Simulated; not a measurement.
**SnSe (model structure, started from the 4H type, P6₃mc, No. 186, 8 atoms in the cell): cohesive energy by level of theory**

No measured value is used here.

```
level (code)           value (eV/atom)  cell (Å³/atom)
---------------------  ---------------  --------------
LDA                      3.99           31.09
PBE                      3.22           34.25
PBEsol                   3.56           32.10
PBE-D3(BJ)               3.50           33.24
r²SCAN                   3.17           33.33
r²SCAN+rVV10             3.35           32.55
```

Free atoms are spin-polarised, in the lowest state found; at levels without +SOC their spin–orbit coupling is left out.  Density-functional levels without +SOC have no spin–orbit coupling, which shifts binding energies of heavy elements. Each level is taken at its own relaxed cell. At PBE-D3(BJ) an interatomic distance lies near a switch of the dispersion term, which can move the cell. Cutoffs differ between the levels. The program's density-functional and Hartree–Fock values are scalar-relativistic unless marked +SOC, with PAW data made under PBE.

A model structure was made by putting elements into a prototype or built by hand; it is no filed structure, need not be a known phase, and can be a saddle point held by its symmetry.

The program is a first-principles code.
